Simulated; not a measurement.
Start of a relaxation of WTe2 on WTe2 (WTe2 trigonal-prismatic (1H), a metastable form):

```xyz
6
Lattice="3.5102 0.0000 0.0000 -1.7551 3.0399 0.0000 0.0000 0.0000 28.3400" Properties=species:S:1:pos:R:3 pbc="T T T"
Te     1.7551     1.0133     9.0000
W      0.0000     2.0266    10.8100
Te     1.7551     1.0133    12.6200
Te     1.7551     1.0133    15.7200
W      0.0000     2.0266    17.5300
Te     1.7551     1.0133    19.3400
```

All values below come from PBE (plane waves to 420 eV, PAW). No spin–orbit coupling. Its k-point mesh 9×9×1, Fermi–Dirac width 0.01 eV. A dipole correction is on.

Without a dispersion term the force test is met over a range of spacings. Held fixed: the whole cell; free forces relaxed under 0.012 eV/Å.

What does it relax into, and how much energy is released?

The energy falls by 0.766 eV, and the end has space group P-6m2, which the start had and the run cannot lower; the largest move of an atom within the cell is 1.088 Å (Te1).

```xyz
6
Lattice="3.5102 0.0000 0.0000 -1.7551 3.0399 0.0000 0.0000 0.0000 28.3400" Properties=species:S:1:pos:R:3 pbc="T T T"
Te     1.7551     1.0133     7.9122
W      0.0000     2.0266     9.7451
Te     1.7551     1.0133    11.5783
Te     1.7551     1.0133    16.7617
W      0.0000     2.0266    18.5949
Te     1.7551     1.0133    20.4278
```
